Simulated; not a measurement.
**Electron-phonon data for Li (Fm-3m)**

Here is the system:

```yaml
crystal:
  lattice:
    - [0.00000, 1.99230, 1.99230]
    - [1.99230, 0.00000, 1.99230]
    - [1.99230, 1.99230, 0.00000]
  atoms:
    - { symbol: Li, position: [0.00000, 0.00000, 0.00000] }
```

The numbers are results of PBEsol, DFPT electron-phonon coupling, linearised Boltzmann equation (plane waves, PAW, scalar-relativistic), not measurements. Condition of this run: hydrostatic pressure 5 GPa (the target of the relaxation). Geometry: relaxed with this functional, without spin-orbit coupling, then loaded as said.

resistivity at 300 K: 12.6 μΩ·cm
electron mean free path at 300 K (weighted by the current that each state carries): 7.3 nm
resistivity times mean free path for one path shared by all states (from the Fermi surface's area): 8.1 ×10⁻¹⁶ Ω·m²
electron-phonon coupling λ: 0.51
transport coupling λ_tr: 0.60
logarithmic mean phonon energy: 19.7 meV
density of states at the Fermi level: 0.23 states/(eV·spin·cell)
Drude plasma energy: 7.2 eV
Hall coefficient at 300 K: -8.5 ×10⁻¹¹ m³/C

A metal at this level (no band gap). Only scattering by harmonic phonons is included (no impurities, grain boundaries, electron-electron scattering or thermal expansion). Spin-orbit coupling is left out. The self-energy correction of the phonons between q points moved λ by 5 %. The squared frequency of the phonon mode least converged on the k mesh is uncertain by about 11 %. Halving the electron mesh (36x36x36) moves the resistivity by up to 2 % at 300 K, the mean free path by up to 3 %, the coupling by up to 2 %, the Hall coefficient by up to 7 %. Smearing 0.20 eV; phonons on a 6x6x6 q mesh, which this run doesn't test and which matters most at low temperature.

Li (Fm-3m) is not the form stable at room temperature and pressure; it is a metastable, high-pressure, high- or low-temperature or hypothetical form.
